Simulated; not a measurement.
A periodic model of amorphous La₂₄Al₂₄O₇₂:

```xyz
120
Lattice="11.3553 0.0370 0.0707 0.0370 11.4523 0.2688 0.0707 0.2688 11.5366" Properties=species:S:1:pos:R:3 pbc="T T T"
La     4.5001     0.4934     4.2305
La     0.8520     4.1526     0.5416
La     7.3883     7.8405     8.6842
La     0.7117     1.1932     3.9341
La     6.6960     2.0908     6.8798
La    10.1573     3.0985     6.9041
La     1.0729     5.8059     5.4385
La     3.9095     7.8863     2.5707
La     6.4179     3.3629     1.0220
La     2.1342     7.6768     8.4710
La     6.7310     8.8238     5.0472
La    10.4211     6.4195     9.4552
La     3.9875     5.9835    11.0668
La     8.0764     0.5094     3.7005
La    10.4753     9.0760     3.6242
La     4.5584     5.8847     6.2791
La     4.2512     1.4279     9.1838
La     5.6575    10.8950     1.2205
La     3.7175     4.1354     3.1540
La     7.0670     7.6706     0.6195
La     9.5832    10.9576     7.1242
La     2.1992     9.3062     5.2138
La     2.5610     2.5622     6.4035
La     0.7988     0.5156    10.4069
Al     4.8575     4.4342     8.7657
Al     9.8693     3.0203    10.2296
Al     9.0806     5.2746     0.7946
Al    10.2541     7.8128     6.6836
Al     7.5427     4.4549     9.7504
Al     1.6960     8.5311    11.5910
Al     4.8171     9.0310    10.4329
Al     3.3674     1.7782     1.0116
Al     2.0625    10.7150     2.0373
Al     8.2547     1.0860    10.0382
Al     7.5836     3.4639     4.1967
Al     1.3200    11.3120     7.5350
Al     4.2341    10.4377     7.3276
Al     6.3487     6.0652     3.1376
Al     6.8220    10.6697     9.1313
Al    10.2932     8.1762     0.4061
Al     9.0875     6.0120     3.8698
Al     1.5689     4.0381     9.1180
Al     9.3074    10.8019     0.9731
Al     7.5780     5.7326     6.5218
Al    10.9990     4.1406     3.4914
Al     0.8988     6.6330     2.3340
Al    10.1504     9.6710     9.7088
Al     9.7010     2.0641     1.4629
O      2.5217     9.8786     7.6248
O      0.9397    10.4523     3.3857
O      7.8948     5.6807    11.0633
O      9.4648     1.8327     8.8045
O      0.3070     3.4659     4.9330
O      9.2692     4.2159     4.1408
O     11.2518     9.2936     6.0175
O      8.7771     1.4656     5.7661
O      7.7297     0.0981     0.2090
O     11.4338    10.7211     8.8369
O      6.6343     0.9759     9.1052
O      7.5652     4.0362     5.9728
O      7.1058     9.9799     7.5106
O      8.6845    10.8548     9.4944
O      4.7590     8.8123     0.7139
O      3.2312     3.5417     9.3840
O      7.9160     2.8612    10.5822
O      6.7430     5.0536     8.2402
O      2.9855     4.5266     5.3196
O      3.9543     5.9669     8.5847
O      4.6981     6.2709     3.9940
O      3.5484    10.2847     2.9076
O      7.4922     6.3023     4.6592
O      8.7484     9.9887     5.0077
O     10.0503     1.5043    11.3710
O      8.1719     5.9310     2.1899
O      1.9095     9.9682     0.4771
O      2.1050     0.9879     8.4195
O      3.9624     0.9042    11.3062
O      9.9873     7.1731     4.9937
O      9.7726     3.6776     0.4360
O      4.8260    10.2172     8.9988
O      2.2139     0.1575     5.5638
O     10.4712     6.2462     0.3997
O      2.2193     6.7321     1.0303
O      9.0203     9.0603     1.6114
O      9.1210     8.2800    10.5993
O      0.4187     3.0428    10.1018
O      3.1318     8.3313    10.4465
O      9.3565     4.4004     9.1360
O      4.6537     0.7046     6.7741
O      6.2962     4.2576     3.2837
O      0.2293     6.8234     7.3614
O      6.2977    10.7295     3.4858
O      1.3790     5.5892     9.9738
O      2.7531     7.2359     6.2762
O     11.0707     2.7650     2.3907
O      1.5808     7.4971     3.7293
O      8.1865     2.5158     2.3787
O      8.9662     6.4912     7.2947
O      1.4308     4.8434     2.7716
O      1.8281     1.0073     1.4434
O      4.7777     3.4105     7.3150
O      4.6009     9.6879     5.7542
O      0.3769     8.3426    10.3459
O      2.8569     2.1601     3.9644
O      5.6659     4.1367    10.3287
O      6.5476     9.7794    10.6387
O      0.0671     1.0270     6.4441
O      5.3474     5.7737     1.4185
O      6.3336     7.9066     2.8414
O      0.2720     8.1645     1.5239
O      6.4248     1.9912     4.5766
O      9.7238     8.7099     8.1797
O      6.4233     7.1868     6.7401
O     10.6837     5.8888     2.9946
O      4.8887     1.7517     1.9550
O      9.8588     0.2599     2.1651
O      5.6511     7.4315    10.2168
O      3.1332     3.5213     0.8047
O     10.5478    10.3542    11.3838
O      0.9955     4.0109     7.4746
```

Level of theory: PBE, scalar-relativistic without spin-orbit coupling (plane waves to 420 eV, PAW).

The cell was made by melting and quenching with the CHGNet potential and then relaxed with DFT. O atoms were pushed apart under 1.9 Å during the dynamics, to hinder bonds among them. The hot cell started wider than the set density and was brought back towards it in steps. It is the lowest in DFT energy of 4 quenches. It is a model cell: composition and starting density were chosen by hand, and all elements were melted together. No dispersion term was used. Its density started from a set value of 5.68 and ended at 5.69 g/cm³. The quench (nominally 100 K/ps over its main leg) was far faster than any real one, so the model tends to hold more defects than a real film. A cell of this size samples the disorder only roughly. The volume was held where the preparation left it and the shape relaxed, at a PBE pressure of 9.3 GPa. Stress components on the final sampling reach 9.3 GPa.

Bonds are counted up to La-La 3.96 Å, La-Al 3.31 Å, La-O 3.14 Å, Al-Al 2.66 Å, Al-O 2.38 Å, O-O 1.58 Å. Two cations that share two anions don't count as bonded, nor two that share one unless they lie closer than La-La 3.85 Å, La-Al 3.22 Å, Al-Al 2.59 Å.

Question: Give the coordination numbers, mean bond lengths and angles.

Answer: 
* **Mean coordination of La by anions**: 7.75 (2 with 6, 8 with 7, 8 with 8, 6 with 9); 6 close contacts or bonds to cations besides
* **Mean coordination of Al by anions**: 5.00 (5 with 4, 14 with 5, 5 with 6)
* **Mean coordination of O**: 4.25 (3 with 3, 49 with 4, 19 with 5, 1 with 6)
* **Mean La-O bond**: 2.533 Å (spread 0.199 Å, 186 counted)
* **Mean Al-O bond**: 1.869 Å (spread 0.098 Å, 120 counted)
* **Mean La-La close contact**: 3.820 Å (spread 0.032 Å, 3 counted)
* **Bond angle at La**: mean 99.2°, spread 31.6°
* **Bond angle at Al**: mean 106.7°, spread 26.9°
* **Bond angle at O**: mean 107.6°, spread 22.7°

Question: List the pairs of like atoms that count as bonded by the rules above.

Answer: La5-La21 (3.85 Å), La14-La18 (3.84 Å), La17-La24 (3.77 Å).
